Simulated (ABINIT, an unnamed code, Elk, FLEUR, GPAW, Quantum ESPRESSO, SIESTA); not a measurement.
MnO (Fm-3m, 4 atoms in the cell) computed with different codes at matched settings

Self-consistent single point, at a second geometry (lattice scaled by 0.98). First geometry:

```
MnO
1.0
    4.39560     2.19780     2.19780
    2.19780     4.39560     2.19780
    2.19780     2.19780     4.39560
Mn O
2 2
Direct
  0.00000   0.00000   0.00000
  0.50000   0.50000   0.50000
  0.25000   0.25000   0.25000
  0.75000   0.75000   0.75000
```
Moments meant for the start (each program seeds them in its own way; μB, in the order of the atoms Mn Mn O O): 5.0 -5.0 0.0 0.0.

Shared settings, as the unnamed code writes them: kpoints.mp_grid.grid = 7 7 7; scf.occupations.method = fermi_dirac; scf.occupations.width = 0.01 eV. Potentials and cutoffs stand in the table.

```csv
code,model,ΔF from the first geometry (meV/atom),gap on the mesh (eV),cutoff
GPAW,"PBE, GPAW PAW datasets PBE (gpaw-data 1.0.1)",49.2,0.973,950 eV
ABINIT,"PBE, PAW (JTH v2.0 PBE PAW)",41.5,1.022,816 eV
SIESTA,"GGA PBE, numerical atomic orbitals DZP, PseudoDojo PBE standard norm-conserving potentials (rewritten from UPF to PSML)",39.6,1.274,grid 350 Ry
unnamed code,"PBE, PAW files",40.1,1.028,default
Elk,"PBE, all-electron FP-LAPW, Elk's shipped species files, APW+lo basis with extra local orbitals",43.3,0.957,rgkmax 7.5
Quantum ESPRESSO,"PBE, SSSP 1.1.2 efficiency (PBE) pseudopotentials",40.1,1.060,55 Ry
FLEUR,"PBE, all-electron FLAPW (FLEUR), scalar-relativistic valence",43.7,1.052,Kmax 4.3 1/bohr
```

Gaps are read on the mesh.

On the unnamed code's run: the magnetic order is the one reached from the typed start; others were not searched systematically.

The spread over the programs that give each value: ΔF from the first geometry within 9.6 meV/atom; gap on the mesh within 0.317 eV. Most of the spread in ΔF comes from GPAW (49.2 meV/atom, against 39.6 to 43.7 for the others). That is more than PBE itself should leave between plane-wave programs, and may be numerical, such as a real-space grid that changes with the cell; the cause was not tested.

SIESTA uses small atom-centred bases, whose incompleteness enters pressures, forces and empty levels differently from a plane-wave cutoff. Elk and FLEUR treat all electrons, but the usual bases taken here (sphere radii, linearisation, local orbitals, empty states) were not tested for convergence, so the values are no reference for the others. In the gap, SIESTA (by 0.249) lies more than 0.12 eV from the median of the plane-wave programs.

The starting cell has typed, rounded lattice constants, without a prior relaxation at this level. Its lattice was rescaled by a random factor within 2.5 % of one. For this run, on top of that: lattice scaled by 0.98.

Keys are those of the unnamed code.
